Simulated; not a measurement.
Related cells compared by their Bader charge of Ag.

Cell A: a supercell of 64 sites of C (graphite, P6₃/mmc) with Ag off the lattice sites (8 C at 2.08–2.43 Å); an odd number of electrons; spin state with PBE: no moments, k-point mesh 3×3×3.
```
CELL_PARAMETERS angstrom
      9.85996     0.00000     0.00000
     -4.92998     8.53898     0.00000
      0.00000     0.00000     6.74078
ATOMIC_POSITIONS crystal
  C  0.99831 0.00262 0.97490
  C  0.08187 0.16847 0.98938
  C  0.99940 0.00191 0.52505
  C  0.16634 0.08487 0.52090
  C  0.99814 0.25142 0.99266
  C  0.08186 0.41811 0.98935
  C  0.99956 0.25087 0.50737
  C  0.16580 0.33399 0.50753
  C  0.99832 0.50039 0.97480
  C  0.08289 0.66711 0.96075
  C  0.99939 0.49967 0.52517
  C  0.16634 0.58366 0.52092
  C  0.99840 0.75160 0.94071
  C  0.08288 0.92049 0.96068
  C  0.99931 0.75069 0.55921
  C  0.16822 0.83517 0.53935
  C  0.24961 0.00263 0.97481
  C  0.33190 0.16846 0.98934
  C  0.25033 0.00189 0.52517
  C  0.41618 0.08419 0.51068
  C  0.24849 0.25170 0.99237
  C  0.33177 0.41823 0.99632
  C  0.24930 0.25077 0.50975
  C  0.41601 0.33399 0.50758
  C  0.24849 0.50151 0.99236
  C  0.33189 0.66814 0.98935
  C  0.24930 0.50070 0.50970
  C  0.41601 0.58420 0.50753
  C  0.24961 0.75168 0.97480
  C  0.33258 0.91865 0.97903
  C  0.25033 0.75061 0.52517
  C  0.41618 0.83416 0.51065
  C  0.49848 0.00159 0.99026
  C  0.58169 0.16831 0.99246
  C  0.49940 0.00078 0.50766
  C  0.66595 0.08405 0.50370
  C  0.49858 0.25142 0.99262
  C  0.58154 0.41810 0.98934
  C  0.49913 0.25087 0.50741
  C  0.66581 0.33382 0.51068
  C  0.49830 0.50151 0.99237
  C  0.58153 0.66813 0.98938
  C  0.49923 0.50070 0.50975
  C  0.66513 0.58366 0.52090
  C  0.49858 0.75186 0.99266
  C  0.58170 0.91809 0.99252
  C  0.49913 0.75044 0.50737
  C  0.66580 0.83415 0.51062
  C  0.74841 0.00159 0.99037
  C  0.83191 0.16830 0.99252
  C  0.74921 0.00079 0.50763
  C  0.91585 0.08420 0.51062
  C  0.74841 0.25152 0.99026
  C  0.83135 0.41742 0.97903
  C  0.74922 0.25060 0.50766
  C  0.91584 0.33382 0.51065
  C  0.74737 0.50039 0.97481
  C  0.82951 0.66712 0.96068
  C  0.74811 0.49967 0.52517
  C  0.91483 0.58178 0.53935
  C  0.74738 0.75169 0.97490
  C  0.83136 0.91864 0.97919
  C  0.74809 0.75060 0.52505
  C  0.91482 0.83518 0.53894
  Ag 0.99913 0.75087 0.25011
```

Cell B: AgC6 (P6/mmm), 7 atoms in the cell; this is a structure built by hand that this text hasn't matched to a measured one, k-point mesh 12×12×8 on the run's own vectors.
```xyz
7
Lattice="4.2569 0.0000 0.0000 -2.1284 3.6865 0.0000 0.0000 0.0000 6.2855" Properties=species:S:1:pos:R:3 pbc="T T T"
C      0.7098     1.2293     0.0000
C      1.4195     0.0000     0.0000
C      2.8373     0.0000     0.0000
C      1.4187     2.4572     0.0000
C      2.8382     2.4572     0.0000
C      3.5471     1.2293     0.0000
Ag     0.0000     0.0000     3.1428
```

Computed with an electronic-structure code (plane waves, PAW), the program's default PAW set, cutoff 420 eV. The structures are at rest with PBE+D3(BJ); other levels are single points on them. Cell A is held at the lattice of pristine graphite, so the mean spacing of its layers can't grow to make room for Ag. Cell B's lattice was relaxed with Ag in it, without spin polarization. Neutral cells; Fermi-Dirac smearing of at most 0.05 eV in the solids, energies taken to zero width. Larger cells are relaxed from a start prepared with the learned potential CHGNet, on a coarser mesh till forces fall under 0.03 eV/Å, which some starts already meet. Cells are local rest points, mostly with their start's symmetry. Values are for these cell sizes. A dispersion term ran beside these levels; it doesn't touch the electrons. Electrons of density maxima off the nuclei are shared among the atoms. Mean over the atoms, with the range where they differ; positive means electrons lost.

### Question
What does PBE give for the Bader charge of Ag of each cell (e)?

### Answer
```csv
cell,PBE
A,0.60
B,0.07
```

With PBE the value of A exceeds that of B by 0.53 e.

The program is a quantum-chemistry and plane-wave code.
